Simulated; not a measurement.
Base system: ZrS2 in the CdI2 type structure (space group P-3m1, No. 164; a = 3.675 Å, c = 5.861 Å; layered, stacked along the Cartesian z axis). Axes: x lies along a and z along c of the hexagonal cell.

Method: Kohn–Sham DFT with the r2SCAN+rVV10 functional, run with PAW and 500 eV plane waves, without spin-orbit coupling, earlier PAW set.

Strains are applied to the cell and any free atomic positions relax; under biaxial strain the out-of-plane vector relaxes too.

One change was made to it. Results:

The band gap increases by 0.01 eV (1.16 eV → 1.17 eV); the smallest direct gap shrinks by 0.015 eV (1.80 eV → 1.79 eV).

### Question
Which of these changes matches the shifts?
(A) biaxial strain −1.56 %, plane normal [001], relaxed out of plane
(B) uniaxial strain ε_zz = +1.98 %
(C) biaxial strain +0.21 %, plane normal [001], relaxed out of plane

### Answer
C, biaxial strain +0.21 %, plane normal [001], relaxed out of plane. For comparison, the band gap in the other runs: uniaxial strain ε_zz = +1.98 % gives 1.25 eV; biaxial strain −1.56 %, plane normal [001], relaxed out of plane gives 1.08 eV.

No phonon test of stability was made.
